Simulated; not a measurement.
The parent structure is NbC in the rock salt structure (space group Fm-3m, No. 225; a = 4.4822 Å; relaxed with 0.1 eV smearing).

Computed with DFT with r2SCAN, PAW potentials and a 500 eV plane-wave cutoff, no spin-orbit coupling.

Base values:

The pressure is 0.0 GPa.

Perturbation: an isotropic linear strain of −0.16 %, atoms relaxed at fixed cell.

How does this affect the pressure and energy relative to the base?

The pressure goes from zero to 1.5 GPa; the energy is nearly the same.

No phonon test of stability was made. All final runs are without spin polarisation. An odd electron count without spin: NbC.
